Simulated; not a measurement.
**A computed series for InSe: thickness series**

The reference is InSe in the beta-GaS type structure (space group P6_3/mmc, No. 194; a = 4.0321 Å, c = 16.7641 Å; layered, stacked along the Cartesian z axis).

Free-standing slabs (2 atom(s) a layer) normal to the stacking axis with 15 Å of vacuum; in-plane cell relaxed.

Computed with plane-wave PAW DFT at the PBE-D3(BJ) level (unnamed code 420 eV), scalar-relativistic without spin-orbit coupling.

Notes on the quantities. excess energy per area of both faces: slab less bulk energy over the cell's area: twice a surface energy; uncertain by up to 0.07 J/m²; layer's space group: with vacuum.

| case | excess energy per area of both faces | shortest interatomic distance | layer's space group |
|---|---|---|---|
| base | – | 2.660 Å | – |
| 1 layer | 1.36 J/m² | 2.717 Å | P3m1 (No. 156) |
| 2 layers | 0.30 J/m² | 2.662 Å | P-6m2 (No. 187) |
| 3 layers | 1.5 J/m² | 2.673 Å | P3m1 (No. 156) |
| 4 layers | 0.30 J/m² | 2.660 Å | P-3m1 (No. 164) |

The excess energy carries the mismatch between the slab's and the bulk's meshes. No phonon test of stability was made. All final runs are without spin polarisation.
